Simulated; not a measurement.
## One base run on the (101) slab of AgI (cut from a parent of space group no. 186; 8 atoms in the cell) and variants with one or two settings moved

```xyz
8
Lattice="4.5924 0.0000 0.0000 -2.2962 8.4411 0.0000 0.0000 0.0000 22.3652" Properties=species:S:1:pos:R:3 pbc="T T T"
Ag    -0.4576     8.1318    10.8067
Ag     1.8386     4.2235    10.2136
Ag     1.8386     6.2579    14.3652
Ag    -0.4576     2.3496    13.7722
I     -0.4576     4.0465     8.5930
I      1.8386     0.1383     8.0000
I      1.8386     2.1727    12.1516
I      1.8386     6.7055    11.5585
```

Base run A: PBE, PAW files, self-consistent single point.

Its settings: kpoints.mp_grid.grid = 3 3 1; hamiltonian.xc = pbe; hamiltonian.pseudopotentials = {kind: paw} (the program's default PAW files); scf.occupations.method = fermi_dirac; scf.occupations.width = 0.1 eV.

The starting cell comes from a database of computed structures (which also holds hypothetical and non-ambient phases and stackings), without a prior relaxation at this level. The slab is cut from that crystal, and its faces are unrelaxed. Its lattice was rescaled in the plane by a random factor within 2.5 % of one. Spin-orbit coupling is off. Spin polarisation is off, though cut faces can carry moments; the slab shows no gap. The two faces of this cut differ, and no dipole correction was used. Without a gap this mesh is coarse (it stands for a supercell whose shortest in-plane vector is 14 Å).

ΔF is the free energy per atom less that of run A. A dash stands where there is no value to compare (another energy zero or no entropy term, no result, no spin, no clean gap, or a mesh too coarse for one). Total energies depend on the potentials, the functional and any Hubbard or dispersion term, so they are compared only between runs that share all of them.

Runs E sample the zone with one or two k-points, far too few for so small a cell.

```csv
run,change,ΔF (meV/atom),largest force (eV/Å),k-points
A,base,0.00,0.866,4
B,hamiltonian.xc: pbe → r2scan [r2SCAN],–,0.918,4
C,scf.occupations.method: fermi_dirac → methfessel_paxton; scf.occupations.width: 0.1 eV → 0.05 eV,16.8,0.875,4
D,scf.convergence.dr2_threshold: default (1e-07 eV) → 1e-10 eV,0.00,0.866,4
E,kpoints.mp_grid.grid: 3 3 1 → 1 1 1,491.1,1.924,1
F,scf.mixing.preconditioner: default (the program chose LDOS) → none,0.00,0.866,4
G,scf.eigensolver.kind: default (the program chose band_cg) → davidson,0.00,0.866,4
```

Run C against A: The free energy rises by 16.8 meV/atom and the largest force moves little (0.866 to 0.875 eV/Å).

Run B against A: The largest force goes from 0.866 to 0.918 eV/Å.

Keys are those of the program.
